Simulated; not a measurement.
Phonon-limited resistivity of HfTc (Pm-3m) against temperature in μΩ·cm, PBEsol, DFPT electron-phonon coupling, linearised Boltzmann equation, harmonic crystal at a fixed cell.

| T | ρ |
|---|---|
| 50 K | 0.24 |
| 77 K | (withheld) |
| 100 K | 1.39 |
| 150 K | 2.7 |
| 200 K | (withheld) |
| 250 K | 5.0 |
| 273 K | 5.6 |
| 300 K | 6.2 |
| 350 K | 7.3 |
| 400 K | 8.5 |
| 500 K | (withheld) |
| 600 K | 13.1 |
| 800 K | 18.0 |

Q: Some entries are withheld; supply them.

A: 
- 77 K, ρ: 0.81
- 200 K, ρ: 3.9
- 500 K, ρ: 10.8

A metal at this level (no band gap). Only scattering by harmonic phonons is included (no impurities, grain boundaries, electron-electron scattering or thermal expansion). Spin-orbit coupling is left out, which matters with elements this heavy. The squared frequency of the phonon mode least converged on the k mesh is uncertain by 15 %. Halving the electron mesh (28x28x28) moves the resistivity by up to 3 %. Smearing 0.20 eV; phonons on a 4x4x4 q mesh, which this run doesn't test and which matters most at low temperature.

Formula and space group known from diffraction (Crystallography Open Database), not checked to be the room-temperature form: HfTc (Pm-3m).
